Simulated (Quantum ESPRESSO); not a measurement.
**Several settings converged on NiAl (P4mm, 2 atoms in the cell)**

```
CELL_PARAMETERS angstrom
      2.88133     0.00000     0.00000
      0.00000     2.88133     0.00000
      0.00000     0.00000     2.88133
ATOMIC_POSITIONS crystal
  Al 0.50000 0.50000 0.51735
  Ni 0.00000 0.00000 0.00000
```

Base method: LDA (PZ), GBRV 1.5 ultrasoft (LDA) pseudopotentials (plane waves; Quantum ESPRESSO 7.5).

Base settings: ecutwfc = 50 Ry; ecutrho = 400 Ry; occupations = smearing; smearing = fermi-dirac; degauss = 0.0073499 Ry; potentials = {Al: al_lda_v1.uspp.F.UPF, Ni: ni_lda_v1.4.uspp.F.UPF}; K_POINTS = automatic 4 4 4 0 0 0; conv_thr = 1e-10 Ry.

The count of work is k-points × plane waves × bands × iterations; it is no time. Core times come from one kind of shared machine, to one figure; runs under 30 s give none.

**The cutoff for other potential files**

Level: DFT, LDA (PZ), plane waves, PSlibrary ultrasoft (LDA, semicore) pseudopotentials.

In this ladder: pseudopotentials = {Al: Al.pz-n-rrkjus_psl.1.0.0.UPF, Ni: Ni.pz-spn-rrkjus_psl.1.0.0.UPF}. Moved along: ecutrho.

The second cell is the first with its lattice scaled by 0.98.

The mesh stays at the base's, so the ladder's end is converged at best in this setting alone.

Only quantities that move along the ladder and can be compared are tabulated.

```csv
ecutwfc,free energy less the last step's (meV/atom),energy of the compressed cell less the first (meV/atom),pressure (GPa),largest difference of a force vector from the last step's (eV/Å),count of work / last
38 Ry,5698.90,-158.15,-425.91,0.019,0.15
47 Ry,725.52,-28.00,-80.06,0.006,0.19
59 Ry,112.33,-17.86,-11.01,0.001,0.22
72 Ry,80.28,-18.50,-11.56,0.001,0.31
85 Ry,30.03,-18.03,-11.12,0.000,0.39
102 Ry,9.34,-18.19,-9.26,0.001,0.47
128 Ry,4.49,-18.26,-9.31,0.000,0.60
170 Ry,0.00,-18.20,-9.07,0.000,1.0
```

Coarsest ecutwfc that holds the pressure within 0.5 GPa of the last step, with all finer ones: 102 Ry; the step before is off by 2.0 GPa.

Coarsest ecutwfc that holds the energy of the compressed cell less the first within 0.5 meV/atom of the last step, with all finer ones: 59 Ry, at 0.22 of the last step's count of work; the step before is off by 9.8 meV/atom.

Coarsest ecutwfc that holds the free energy within 5 meV/atom: not settled: the last two steps still differ by 4.5 meV/atom, over half the tolerance, so the ladder does not show it.

At the lowest cutoff the pressure lies 417 GPa under the last step's, the usual sign of Pulay stress in an incomplete plane-wave basis.

**The relaxed cell against the cutoff**

On NiAl (Pm-3m, 2 atoms in the cell): atoms on their sites.

In this ladder: calculation = vc-relax; tprnfor = default; tstress = default. Moved along: ecutrho.

The mesh stays at the base's, so the ladder's end is converged at best in this setting alone.

Only quantities that move along the ladder and can be compared are tabulated.

| ecutwfc | relaxed volume (Å³/atom) | relaxation steps | core time / last (rough) |
|---|---|---|---|
| 25 Ry | 8.579 | 4 | – |
| 30 Ry | 9.844 | 2 | – |
| 35 Ry | 10.792 | 3 | – |
| 42 Ry | 11.293 | 3 | 0.2 |
| 50 Ry | 11.315 | 3 | 0.4 |
| 60 Ry | 11.320 | 3 | 0.4 |
| 75 Ry | 11.316 | 3 | 0.8 |
| 100 Ry | 11.320 | 3 | 1 |

Coarsest ecutwfc that holds the relaxed volume within 0.023 Å³/atom of the last step, with all finer ones: 50 Ry, at about 0.4 of the last step's time; the step before is off by 0.027 Å³/atom.

At the lowest cutoff the cell relaxes to a volume 24 % smaller than at the highest.

On the base run: the starting cell has typed, rounded lattice constants, without a prior relaxation at this level. Its lattice was rescaled by up to half a per cent. One atom was moved a little off its site on purpose. Spin polarisation is off. Without a gap this mesh is coarse (it stands for a supercell whose shortest vector is 12 Å).
